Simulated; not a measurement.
Take MgSe in the rock salt structure (space group Fm-3m, No. 225) as the base.

```
MgSe
1.0
    0.00000     2.73618     2.73618
    2.73618     0.00000     2.73618
    2.73618     2.73618     0.00000
Mg Se
1 1
Direct
  0.00000   0.00000   0.00000
  0.50000   0.50000   0.50000
```

Cartesian axes are those of the cell as printed.

Calculations: DFT with r2SCAN, PAW potentials and a 500 eV plane-wave cutoff, without spin-orbit coupling.

Now apply this change: uniaxial strain ε_zz = −1.00 %, all other strain components held at zero; the atoms relax in the strained cell.

Predict the stress tensor and what it implies for the stiffness.

Stress of the strained cell less that of the base (GPa, compression positive):
```
   0.38    0.00    0.00
   0.00    0.38    0.00
   0.00    0.00    1.32
```

Then −Δσ_ii/ε with ε = -0.0100 gives relaxed-ion elastic constants: C33 ≈ 132 GPa, C13 ≈ 38 GPa and C23 ≈ 38 GPa.

No phonon test of stability was made.
